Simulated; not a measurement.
Step 2 of the relaxation of Zr on the Nb site in bcc Nb, charge 0: positions (Å) and forces (eV/Å). Method: PBE, PAW (plane waves to 420 eV). 4×4×4 shifted k-points, no spin polarisation. The relaxation began from host sites. No random moves were made, so the site's symmetry is held.

```
54
Lattice="9.9327 0.0000 0.0000 0.0000 9.9327 0.0000 0.0000 0.0000 9.9327" Properties=species:S:1:pos:R:3:forces:R:3 pbc="T T T"
Zr     0.0000     0.0000     0.0000    0.0000    0.0000    0.0000
Nb     1.7653     1.7653     1.7653   -0.5428   -0.5428   -0.5428
Nb     0.0000     0.0000     3.3027    0.0000    0.0000    0.0374
Nb     1.6670     1.6670     4.9663   -0.2261   -0.2261    0.0000
Nb     0.0000     0.0000     6.6300    0.0000    0.0000   -0.0374
Nb     1.7653     1.7653     8.1674   -0.5428   -0.5428    0.5428
Nb     0.0000     3.3027     0.0000    0.0000    0.0374    0.0000
Nb     1.6670     4.9663     1.6670   -0.2261    0.0000   -0.2261
Nb     0.0000     3.3329     3.3329    0.0000   -0.0341   -0.0341
Nb     1.6689     4.9663     4.9663   -0.2963    0.0000    0.0000
Nb     0.0000     3.3329     6.5998    0.0000   -0.0341    0.0341
Nb     1.6670     4.9663     8.2657   -0.2261    0.0000    0.2261
Nb     0.0000     6.6300     0.0000    0.0000   -0.0374    0.0000
Nb     1.7653     8.1674     1.7653   -0.5428    0.5428   -0.5428
Nb     0.0000     6.5998     3.3329    0.0000    0.0341   -0.0341
Nb     1.6670     8.2657     4.9663   -0.2261    0.2261    0.0000
Nb     0.0000     6.5998     6.5998    0.0000    0.0341    0.0341
Nb     1.7653     8.1674     8.1674   -0.5428    0.5428    0.5428
Nb     3.3027     0.0000     0.0000    0.0374    0.0000    0.0000
Nb     4.9663     1.6670     1.6670    0.0000   -0.2261   -0.2261
Nb     3.3329     0.0000     3.3329   -0.0341    0.0000   -0.0341
Nb     4.9663     1.6689     4.9663    0.0000   -0.2963    0.0000
Nb     3.3329     0.0000     6.5998   -0.0341    0.0000    0.0341
Nb     4.9663     1.6670     8.2657    0.0000   -0.2261    0.2261
Nb     3.3329     3.3329     0.0000   -0.0341   -0.0341    0.0000
Nb     4.9663     4.9663     1.6689    0.0000    0.0000   -0.2963
Nb     3.3436     3.3436     3.3436   -0.2176   -0.2176   -0.2176
Nb     4.9663     4.9663     4.9663    0.0000    0.0000    0.0000
Nb     3.3436     3.3436     6.5891   -0.2176   -0.2176    0.2176
Nb     4.9663     4.9663     8.2638    0.0000    0.0000    0.2963
Nb     3.3329     6.5998     0.0000   -0.0341    0.0341    0.0000
Nb     4.9663     8.2657     1.6670    0.0000    0.2261   -0.2261
Nb     3.3436     6.5891     3.3436   -0.2176    0.2176   -0.2176
Nb     4.9663     8.2638     4.9663    0.0000    0.2963    0.0000
Nb     3.3436     6.5891     6.5891   -0.2176    0.2176    0.2176
Nb     4.9663     8.2657     8.2657    0.0000    0.2261    0.2261
Nb     6.6300     0.0000     0.0000   -0.0374    0.0000    0.0000
Nb     8.1674     1.7653     1.7653    0.5428   -0.5428   -0.5428
Nb     6.5998     0.0000     3.3329    0.0341    0.0000   -0.0341
Nb     8.2657     1.6670     4.9663    0.2261   -0.2261    0.0000
Nb     6.5998     0.0000     6.5998    0.0341    0.0000    0.0341
Nb     8.1674     1.7653     8.1674    0.5428   -0.5428    0.5428
Nb     6.5998     3.3329     0.0000    0.0341   -0.0341    0.0000
Nb     8.2657     4.9663     1.6670    0.2261    0.0000   -0.2261
Nb     6.5891     3.3436     3.3436    0.2176   -0.2176   -0.2176
Nb     8.2638     4.9663     4.9663    0.2963    0.0000    0.0000
Nb     6.5891     3.3436     6.5891    0.2176   -0.2176    0.2176
Nb     8.2657     4.9663     8.2657    0.2261    0.0000    0.2261
Nb     6.5998     6.5998     0.0000    0.0341    0.0341    0.0000
Nb     8.1674     8.1674     1.7653    0.5428    0.5428   -0.5428
Nb     6.5891     6.5891     3.3436    0.2176    0.2176   -0.2176
Nb     8.2657     8.2657     4.9663    0.2261    0.2261    0.0000
Nb     6.5891     6.5891     6.5891    0.2176    0.2176    0.2176
Nb     8.1674     8.1674     8.1674    0.5428    0.5428    0.5428
```

The cell's energy here lies 0.62 eV above the relaxed end, reached after 4 steps.
